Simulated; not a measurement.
A structure of (Ga,In)2O3 alloy cell Ga3InO6 (beta-gallia start) off equilibrium:

```xyz
40
Lattice="0.0020 -6.3483 0.0005 12.3640 -0.0037 -2.9701 -0.0056 -0.0004 6.0337" Properties=species:S:1:pos:R:3 pbc="T T T"
Ga     1.2348     0.0121     4.5561
Ga     1.2502    -3.1870     4.5435
In     7.1643    -1.5426     3.0905
Ga     7.1869    -4.7878     3.0018
In    11.3323     0.0121    -1.4322
Ga    11.3760    -3.2233    -1.4628
Ga     4.9349    -1.5739    -0.0005
Ga     4.9474    -4.7898     0.0002
Ga     8.0352     0.0371    -0.0063
In     8.0652    -3.2082    -0.0691
Ga     2.0252    -1.6167     1.4120
Ga     2.0444    -4.7417     1.3780
Ga     4.1168     0.0160     3.1385
Ga     4.1669    -3.2110     3.1694
In    10.4725    -1.6018     1.6146
Ga    10.5493    -4.7569     1.6200
O      2.0271    -0.0096     0.2178
O      2.1223    -3.1696     0.1682
O      8.3177    -1.4435    -1.2634
O      8.0631    -4.8891    -1.3861
O     10.3498     0.1220     2.8425
O     10.4329    -3.2994     2.9541
O      4.1607    -1.5867     4.3241
O      4.0448    -4.7786     4.3869
O      2.1520    -0.0128     2.8984
O      2.2070    -3.1665     2.8980
O      8.2624    -1.5135     1.3304
O      8.2099    -4.8294     1.4185
O     10.1693     0.1529     0.2562
O     10.3528    -3.3019     0.1645
O      4.0049    -1.5669     1.6454
O      3.9854    -4.7742     1.6491
O      6.0072    -0.0133    -0.0006
O      5.9054    -3.1774     0.0067
O     12.4499    -1.7146    -1.3932
O     12.5206    -4.6640    -1.3642
O      6.0119     0.1302     2.9291
O      6.0866    -3.2874     2.9763
O      0.2605    -1.5912     4.5298
O      0.1923    -4.7606     4.5376
```

The numbers are results of PBE (plane waves to 420 eV, PAW), not measurements. Spin–orbit coupling is left out. Its k-point mesh 4×2×4, Fermi–Dirac width 0.01 eV.

### Question
What forces act on the atoms (eV/Å, in the order given), and what is the pressure?

### Answer
| atom | Fx | Fy | Fz |
|---|---|---|---|
| Ga1 | -0.078 | -0.044 | -0.010 |
| Ga2 | -0.120 | 0.018 | -0.070 |
| In3 | -0.159 | 0.033 | -0.072 |
| Ga4 | -0.205 | -0.078 | 0.112 |
| In5 | 0.113 | 0.041 | 0.031 |
| Ga6 | 0.196 | -0.055 | 0.043 |
| Ga7 | 0.087 | -0.062 | 0.053 |
| Ga8 | 0.157 | 0.046 | 0.011 |
| Ga9 | 0.095 | -0.094 | -0.061 |
| In10 | 0.039 | 0.053 | -0.030 |
| Ga11 | 0.075 | 0.012 | 0.093 |
| Ga12 | 0.029 | 0.004 | 0.089 |
| Ga13 | -0.002 | -0.036 | -0.119 |
| Ga14 | -0.084 | 0.040 | -0.081 |
| In15 | -0.043 | 0.163 | 0.055 |
| Ga16 | -0.049 | -0.151 | 0.080 |
| O17 | 0.036 | -0.001 | 0.026 |
| O18 | 0.046 | 0.003 | -0.010 |
| O19 | -0.006 | -0.126 | -0.060 |
| O20 | 0.110 | 0.124 | 0.067 |
| O21 | -0.038 | -0.051 | -0.061 |
| O22 | -0.160 | 0.075 | -0.074 |
| O23 | -0.013 | 0.044 | -0.009 |
| O24 | -0.105 | -0.032 | 0.002 |
| O25 | 0.086 | -0.004 | -0.043 |
| O26 | 0.126 | -0.003 | 0.017 |
| O27 | 0.057 | -0.064 | 0.127 |
| O28 | 0.159 | 0.082 | 0.015 |
| O29 | -0.004 | -0.082 | -0.085 |
| O30 | -0.118 | 0.095 | -0.050 |
| O31 | -0.124 | -0.014 | 0.059 |
| O32 | -0.087 | -0.002 | -0.032 |
| O33 | 0.054 | -0.002 | 0.093 |
| O34 | 0.051 | 0.038 | 0.044 |
| O35 | -0.331 | 0.093 | 0.061 |
| O36 | -0.220 | -0.093 | 0.053 |
| O37 | 0.274 | -0.140 | -0.060 |
| O38 | 0.263 | 0.131 | -0.020 |
| O39 | -0.064 | 0.038 | -0.092 |
| O40 | -0.040 | -0.001 | -0.090 |

Pressure: 0.05 GPa.
